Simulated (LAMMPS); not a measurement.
Impacts of C atoms on a fresh (001) slab of C (diamond structure) at 300 K, 45° from the normal (azimuth 22°), up to 40 at each energy; slab depth and time followed grow with the energy.

Model: classical MD, pair style tersoff/zbl, file SiC.tersoff.zbl (LAMMPS).

```json
[
 {"energy (eV)": "20", "mean depth of stopped ions": "-0.60 ± 0.08 Å", "reflected": "8 of 40", "sputter yield": "0 atoms/ion", "vacant sites below 4 Å": "0"},
 {"energy (eV)": "50", "mean depth of stopped ions": "-0.1 ± 0.1 Å", "reflected": "10 of 40", "sputter yield": "0.17 ± 0.06 atoms/ion", "vacant sites below 4 Å": "0"},
 {"energy (eV)": "200", "mean depth of stopped ions": "4.2 ± 0.4 Å", "reflected": "3 of 33", "sputter yield": "0.7 ± 0.1 atoms/ion", "vacant sites below 4 Å": "0.06 ± 0.04"},
 {"energy (eV)": "500", "mean depth of stopped ions": "14 ± 1 Å", "reflected": "0 of 18", "sputter yield": "0.2 ± 0.1 atoms/ion", "vacant sites below 4 Å": "1.7 ± 0.2"},
 {"energy (eV)": "750", "mean depth of stopped ions": "15 ± 2 Å", "reflected": "1 of 12", "sputter yield": "1.7 ± 0.4 atoms/ion", "vacant sites below 4 Å": "3.2 ± 0.4"}
]
```

Caution: no electronic stopping, which lengthens ranges.

Caution: depths under zero lie above the old surface, the extra atoms can include the ion, and sites are counted after a short relaxation.

Caution: the (001) face starts bulk-cut, without dimer rows.

Errors shown are sampling errors alone.
